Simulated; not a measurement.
# What a tighter setting buys: kpoints.mp_grid.grid, MgSe (P6_3mc, 4 atoms in the cell)

```yaml
crystal:
  lattice:
    - [4.22147, 0.00000, 0.00000]
    - [-2.11074, 3.65590, 0.00000]
    - [0.00000, 0.00000, 6.81672]
  atoms:
    - { symbol: Mg, position: [0.66667, 0.33333, 0.49831] }
    - { symbol: Mg, position: [0.33333, 0.66667, 0.99831] }
    - { symbol: Se, position: [0.66667, 0.33333, 0.87669] }
    - { symbol: Se, position: [0.33333, 0.66667, 0.37669] }
```

Computed with HSE06, default PAW files made with PBE (plane waves).

Base settings: basis.ecutwfc = 420 eV; kpoints.mp_grid.grid = 5 5 2; hamiltonian.xc = hse06; hamiltonian.pseudopotentials = {kind: paw} (the program's default PAW files); scf.occupations.method = fixed.

Misses are taken against the tightest run, 7 7 4, which need not be fully converged itself. The energy is the free energy per atom.

Core times come from one kind of shared machine and are given to one figure; runs under 30 s give none.

The starting cell comes from a database of computed structures (which also holds hypothetical and non-ambient phases and stackings), without a prior relaxation at this level.

The runs (kpoints.mp_grid.grid): 4 4 3 | 5 5 2 | 5 5 3 | 6 6 4 | 7 7 4.

Task: Which is the coarsest setting among those run that, with all tighter ones, holds the energy within 2 meV/atom of the reference, and what does it save?

Result: 5 5 2, off by 0.97 meV/atom; it needs about 0.3 of the reference's time.

Task: Which is the coarsest setting among those run that, with all tighter ones, holds the energy within 0.5 meV/atom of the reference, and what does it save?

Result: 6 6 4, off by 0.12 meV/atom; its saving against the reference is no more than about a factor of 2 in time.

Task: What does the step from 4 4 3 to 6 6 4 buy?

Result: It takes the miss in the energy from 4.3 to 0.12 meV/atom, for roughly 3 times the time.

```tsv
kpoints.mp_grid.grid	energy less reference (meV/atom)	core time / reference (rough)
4 4 3	4.25	0.2
5 5 2	0.97	0.3
5 5 3	0.88	0.3
6 6 4	0.12	0.7
7 7 4	0.00	1
```

Keys are those of the program.
